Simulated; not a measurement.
AlN (P6_3mc), r2SCAN with spin-orbit coupling, rigid bands run with an electronic-structure code: band gap 4.82 eV, N_c = 4.42e18 cm⁻³ and N_v = 5.84e19 cm⁻³ at 300 K, conductivity masses along x (a = (3.11, 0.00, 0.00) Å; b = (-1.56, 2.70, 0.00) Å; c = (0.00, 0.00, 4.98) Å) of 0.317 mₑ (electrons) and 3.65 mₑ (holes). Take k_BT = 0.02585 eV.

Q: A film of it is 5 nm thick, with its normal along the direction named. Estimate the confinement energies in an infinite well.

A: ħ²π²/(2m t²) = 0.376 eV·nm²/(m/mₑ × t²) gives 47.4 meV for electrons and 4.12 meV for holes, so the gap would widen to about 4.87 eV. Finite barriers and nonparabolic bands lower this, and with several valleys or bands the heaviest mass along the normal sets the lowest level, not this average.

Q: What thermal injection velocity √(2k_BT/πm) limits a ballistic channel along the direction named?

A: 9.56e6 cm/s for electrons and 2.82e6 cm/s for holes, a ratio of √(m_h/m_e) = 3.39, for dilute carriers.

Q: Find the intrinsic carrier density and the intrinsic Fermi level.

A: n_i = √(N_c N_v) exp(−E_g/2k_BT) = 1.61e19 × exp(−93.22) = 5.2e-22 cm⁻³. The level lies (k_BT/2) ln(N_v/N_c) = 33 meV from mid-gap (positive towards the conduction band). Each 0.1 eV added to the gap lowers n_i by a factor of 6.9.

Rigid, parabolic bands with the computed gap; masses take one relaxation time for all states. Geometry: cell and atoms relaxed with PBEsol.
